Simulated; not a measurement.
Start of a relaxation of (GaAs)7/(InAs)7 zinc blende (110) superlattice on InAs (the substrate's cell is 0.2 % off cubic on its mesh, so the two in-plane strains differ):

```
CELL_PARAMETERS angstrom
      4.37775     0.00000     0.00000
      0.00000     6.17891     0.00000
      0.00000     0.00000    28.79269
ATOMIC_POSITIONS crystal
  Ga 0.00000 0.00000 0.00000
  As 0.50000 0.25000 0.00000
  Ga 0.50000 0.50000 0.06684
  As 0.00000 0.75000 0.06684
  Ga 0.00000 0.00000 0.13367
  As 0.50000 0.25000 0.13367
  Ga 0.50000 0.50000 0.20051
  As 0.00000 0.75000 0.20051
  Ga 0.00000 0.00000 0.26734
  As 0.50000 0.25000 0.26734
  Ga 0.50000 0.50000 0.33418
  As 0.00000 0.75000 0.33418
  Ga 0.00000 0.00000 0.40101
  As 0.50000 0.25000 0.40101
  In 0.50000 0.50000 0.47244
  As 0.00000 0.75000 0.47244
  In 0.00000 0.00000 0.54846
  As 0.50000 0.25000 0.54846
  In 0.50000 0.50000 0.62448
  As 0.00000 0.75000 0.62448
  In 0.00000 0.00000 0.70051
  As 0.50000 0.25000 0.70051
  In 0.50000 0.50000 0.77653
  As 0.00000 0.75000 0.77653
  In 0.00000 0.00000 0.85255
  As 0.50000 0.25000 0.85255
  In 0.50000 0.50000 0.92857
  As 0.00000 0.75000 0.92857
```

All values below come from PBE (plane waves to 420 eV, PAW). No spin–orbit coupling. Its k-point mesh 7×5×1, Fermi–Dirac width 0.01 eV.

Held fixed: cell quantities a, b, angles; free forces relaxed under 0.02 eV/Å.

Q: What does it relax into, and how much energy is released?

A: The energy falls by 0.327 eV, and the end has space group Pmm2, which the start had and the run cannot lower.

```
CELL_PARAMETERS angstrom
      4.37775     0.00000     0.00000
      0.00000     6.17891     0.00000
      0.00000     0.00000    29.14741
ATOMIC_POSITIONS crystal
  Ga 0.00000 0.99747 0.99781
  As 0.50000 0.23009 0.99818
  Ga 0.50000 0.49176 0.06495
  As 0.00000 0.73293 0.06446
  Ga 0.00000 0.99119 0.13246
  As 0.50000 0.23397 0.13268
  Ga 0.50000 0.49111 0.20051
  As 0.00000 0.73398 0.20051
  Ga 0.00000 0.99119 0.26855
  As 0.50000 0.23397 0.26833
  Ga 0.50000 0.49176 0.33606
  As 0.00000 0.73293 0.33655
  Ga 0.00000 0.99747 0.40320
  As 0.50000 0.23009 0.40283
  In 0.50000 0.50715 0.47457
  As 0.00000 0.76415 0.47384
  In 0.00000 0.01166 0.54978
  As 0.50000 0.26300 0.55058
  In 0.50000 0.51304 0.62557
  As 0.00000 0.76308 0.62527
  In 0.00000 0.01321 0.70051
  As 0.50000 0.26276 0.70051
  In 0.50000 0.51304 0.77544
  As 0.00000 0.76308 0.77574
  In 0.00000 0.01166 0.85124
  As 0.50000 0.26300 0.85043
  In 0.50000 0.50715 0.92645
  As 0.00000 0.76415 0.92717
```
